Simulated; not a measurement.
ZnSe with two functionals, pressure 3 GPa

The reference is ZnSe in the zinc blende structure (space group F-43m, No. 216; a = 5.733 Å).

(Cell as relaxed with PBE.)

Levels (PAW, earlier PAW set): PBE (420 eV, no SOC); r2SCAN (500 eV, no spin-orbit coupling).

Each level relaxes its own structure.

| base | PBE | r2SCAN |
|---|---|---|
| volume per atom | 23.55 Å³ | 22.74 Å³ |
| lattice parameter a | 5.733 Å | 5.666 Å |
| band gap | 1.15 eV | 1.86 eV |

Modification: cell and atoms relaxed at a pressure of 3 GPa.

| quantity | PBE | r2SCAN |
|---|---|---|
| valley order (the lowest conduction-band minima on the path, energy above the VBM, named in the base's zone) | Γ 1.34 eV; L along ⟨111⟩ 2.56 eV | Γ 2.05 eV; L along ⟨111⟩ 3.13 eV; X along ⟨100⟩ 3.24 eV |
| shortest interatomic distance | 2.443 Å | 2.419 Å |

Both put the Γ valley lowest and L next; PBE's shortest interatomic distance lies 0.024 Å above r2SCAN's (1.0 %). Neither level is exact; r2SCAN is the comparison here, not a measurement.

Load acts through the strain it causes; cell and atoms are relaxed under it. Stability against distortions was not tested. Tetrahedral semiconductors of this kind turn to denser phases somewhere between about 1 and 50 GPa; those were not computed, but ZnSe's transition lies well above 3 GPa.
